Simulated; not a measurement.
Data:

```xyz
2
Lattice="0.0000 2.6245 2.6245 2.5748 0.0000 2.6245 2.5748 2.6245 0.0000" Properties=species:S:1:pos:R:3 pbc="T T T"
S      0.0000     0.0000     0.0000
Mg     2.5748     2.6245     2.6245
```

No spin polarisation.

Level of theory: PBE, PAW, cutoff 420 eV, no SOC. Γ-centred 11×11×11 mesh, Fermi–Dirac width 0.05 eV.

**Question.** Predict the band gap.

**Answer.** 2.69 eV.

**Question.** Predict the valence-band top at Γ (three highest levels, from the VBM).

**Answer.** 0.00, 0.00, -0.09 eV.

**Question.** What electron mass does the calculation give?

**Answer.** 0.51 mₑ along k, 0.30 mₑ across (at X).

**Question.** Predict the gap character.

**Answer.** Indirect, Γ → M.

Load acts through the strain it causes; cell and atoms are relaxed under it. Masses are band curvatures over ±0.01 Å⁻¹ around the edge. Along k means along the line from Γ to the band edge. Stability under load was not tested beyond the relaxation. The cell was made from MgS in the rock salt structure (space group Fm-3m, No. 225) by this change: uniaxial stress, 2 GPa compression along x.
